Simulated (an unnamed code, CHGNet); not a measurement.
For Al4C3 (R-3m, No. 166), the machine-learned potential CHGNet 0.3.0 (trained on PBE and PBE+U data) gives:

- lattice constant a: 3.360 Å
- c axis length: 25.040 Å
- formation enthalpy: -0.139 eV/atom

### Question
What does PBE0 in the unnamed code (plane waves, PAW) give for the same quantities?

### Answer

- lattice constant a: 3.331 Å (shrinks by 0.9 %)
- lattice parameter c: 24.926 Å (shrinks by 0.5 %)
- formation enthalpy: -0.197 eV/atom (moves by -0.058 eV/atom)

For comparison: formation enthalpy -0.319 eV/atom (measured, 298 K, copied from a table, unchecked, not corrected to a static lattice; as tabulated in Wang et al. (2021), doi:10.1038/s41598-021-94550-5).

Changes are worked out from the printed values.

Unless a cell is named, each level is at its own relaxed cell (CHGNet 0.3.0 11.65, PBE0 11.40 Å³/atom).

Caveats: CHGNet 0.3.0 was trained on energies with Materials Project's 2020 corrections, which are fitted to measured formation enthalpies but include none for aluminium or carbides. The unnamed code's density-functional and Hartree–Fock values are scalar-relativistic unless marked +SOC, with PAW data made under PBE.

The unnamed code is a first-principles code.
